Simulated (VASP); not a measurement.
## Lattice constant a of rock-salt alkali halides: LDA against PBE

VASP (plane waves, PAW); cells keep the symmetry of their structure type. Static lattice, each level at its own minimum.

Here x stands for PBE a and y for LDA less PBE.

```
solid  PBE a (Å)  LDA less PBE (Å)  cut-off (eV)
-----  ---------  ----------------  ------------
LiF        4.069            -0.155           520
NaF        4.705            -0.196           520
LiCl       5.150            -0.184           520
KF         5.433            -0.254           520
LiBr       5.511            -0.198           520
NaI        6.532            -0.268           520
RbCl       6.704                 ?           520
RbBr       7.022            -0.346           520
KI         7.190            -0.361           520
```

### Question
Using a straight line, estimate the missing y at x = 6.704 from the other rows, showing the fit.

### Answer
With u = x - 5.7, the rows have u = -1.6310, -0.9950, -0.5500, -0.2670, -0.1890, 0.8320, 1.3220, 1.4900. Means: u 0.0015000, y -0.2452. About the means, the sum of products is -0.56107 and the sum of squares of u is 8.7197; the slope is their ratio. Least squares gives y = -0.2452 - 0.06435·u. Residuals (row less fit): -0.0148, -0.0148, 0.0258, -0.0260, 0.0350, 0.0307, -0.0157, -0.0199; standard error 0.0277 (degrees of freedom: 6). The slope is -0.0644 with a standard error of 0.0094. At the withheld row, u = 1.0040, so y = -0.2452 - 0.06435 × 1.0040 = -0.3098 Å. The calculation gives -0.319 Å, 0.0092 Å below the prediction (4.5 % of the range of y in the table). The row lies between fitted rows. From the scatter of the fitted rows alone, a prediction at this place has a standard error of 0.0308 Å, so the miss is 0.3 times that.

The rows are a random draw from the solids of this series computed here; series whose standard error about the line passes 12 to 30 % of the range of y, or with no trend, aren't shown in this form.
